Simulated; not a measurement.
A self-consistent single point of ZnSe (R3m, 2 atoms in the cell) with the unnamed code.

Computed with LDA (PW92), default PAW files made with PBE (plane waves; the unnamed code).

The change in words: lattice scaled by 0.98; basis.ecutwfc: 30.9 Ry → 24.6 Ry. Reference geometry:
```xyz
2
Lattice="0.0000 2.8208 2.8208 2.8208 0.0000 2.8208 2.8208 2.8208 0.0000" Properties=species:S:1:pos:R:3 pbc="T T T"
Zn     0.0289     0.0289     0.0289
Se     1.4104     1.4104     1.4104
```

Reference input (self-consistent single point, DFT, LDA (PW92), plane waves, default PAW files made with PBE): basis.ecutwfc = 30.9 Ry; kpoints.mp_grid.grid = 8 8 8; hamiltonian.xc = lda; hamiltonian.pseudopotentials = {kind: paw} (the program's default PAW files); scf.occupations.method = fermi_dirac; scf.occupations.width = 0.0007 Ry. This run's input differs from it in these lines:

Unnamed-code input:
```diff
@@ -2,10 +2,10 @@
   lattice:
-    - [0.00000000, 2.82082500, 2.82082500]
-    - [2.82082500, 0.00000000, 2.82082500]
-    - [2.82082500, 2.82082500, 0.00000000]
+    - [0.00000000, 2.76440800, 2.76440800]
+    - [2.76440800, 0.00000000, 2.76440800]
+    - [2.76440800, 2.76440800, 0.00000000]
   atoms:
-    - { symbol: Zn, position_ang: [0.02886832, 0.02886832, 0.02886832] }
-    - { symbol: Se, position_ang: [1.41041250, 1.41041250, 1.41041250] }
+    - { symbol: Zn, position_ang: [0.02829095, 0.02829095, 0.02829095] }
+    - { symbol: Se, position_ang: [1.38220400, 1.38220400, 1.38220400] }
 basis:
-  ecutwfc: 30.9 Ry
+  ecutwfc: 24.6 Ry
 kpoints:
```

Output, abridged:

```
SCF iter   1: F=—  HF=-8630.815565 eV  |F-HF|=—  |Δ(HF+E_count)|=         —  Δρ=5.37e-3  dr2=6.53e-3  ethr=1.77e-3  ⟨swp⟩=6.0  Hψ=5834  notcnv=0
all-band conjugate gradients solve this SCF's bands
preconditioner: auto → none
SCF iter   2: F=—  HF=-8630.812358 eV  |F-HF|=—  |Δ(HF+E_count)|=   3.21e-3  Δρ=2.31e-3  dr2=1.46e-3  ethr=2.33e-5  ⟨swp⟩=2.0  Hψ=2470  notcnv=0
SCF iter   3: F=—  HF=-8630.812040 eV  |F-HF|=—  |Δ(HF+E_count)|=   3.17e-4  Δρ=1.41e-3  dr2=3.52e-4  ethr=5.23e-6  ⟨swp⟩=2.0  Hψ=1952  notcnv=0
SCF iter   4: F=—  HF=-8630.811919 eV  |F-HF|=—  |Δ(HF+E_count)|=   1.22e-4  Δρ=3.17e-4  dr2=2.18e-5  ethr=1.26e-6  ⟨swp⟩=2.0  Hψ=1923  notcnv=0
SCF iter   5: F=—  HF=-8630.811916 eV  |F-HF|=—  |Δ(HF+E_count)|=   2.82e-6  Δρ=3.33e-5  dr2=4.37e-7  ethr=7.78e-8  ⟨swp⟩=2.0  Hψ=1468  notcnv=0
SCF iter   6: F=-8630.811916 eV  HF=-8630.811916 eV  |F-HF|=5.49e-9  |Δ(HF+E_count)|=   5.39e-8  Δρ=4.35e-6  dr2=3.92e-9  ethr=3.57e-10  ⟨swp⟩=4.1  Hψ=4199  notcnv=0
SCF 1 converged in 6 iterations: F = -8630.811916 eV  dr2 = 3.92e-9
Free energy (F): -8630.811916 eV
Internal energy: -8630.811916 eV  (E = F + TS)
E sigma→0 (E₀):  -8630.811916 eV
Fermi energy:    8.203343 eV
--- Forces (eV/Å), atoms counted from 1 ---
  atom   1  Zn    -0.21009022    -0.21009022    -0.21009022
  atom   2  Se     0.21009181     0.21009181     0.21009181
--- Stress (GPa, compression-positive) ---
        1.730883       0.833386       0.833386
        0.833386       1.730883       0.833386
        0.833386       0.833386       1.730883
  P = ⅓ Tr σ = 1.7309 GPa (17.309 kbar)
  The stress holds the Pulay correction. Without it, at fixed plane waves, as pw.x and ABINIT print it: P = 0.6615 GPa
```

The run converged in 6 iterations. Against the reference run the free energy goes up by 8.2 meV/atom, the pressure goes from -2.53 to 1.73 GPa, the largest force goes from 0.303 to 0.364 eV/Å and the gap on the mesh goes from 1.055 to 1.307 eV. The two free energies are at different cutoffs, so their difference holds a basis-set error as large as the effect of the compression, and its sign doesn't show which lattice is the more stable.

The starting cell has typed, rounded lattice constants, without a prior relaxation at this level. Its lattice was rescaled by up to half a per cent. One atom was moved a little off its site on purpose. For this run, on top of that: lattice scaled by 0.98. The unnamed code's pressure includes its estimate of the finite-basis (Pulay) stress. Without the estimate this run gives 0.66 GPa. The cutoff lies below the one recommended for these files.
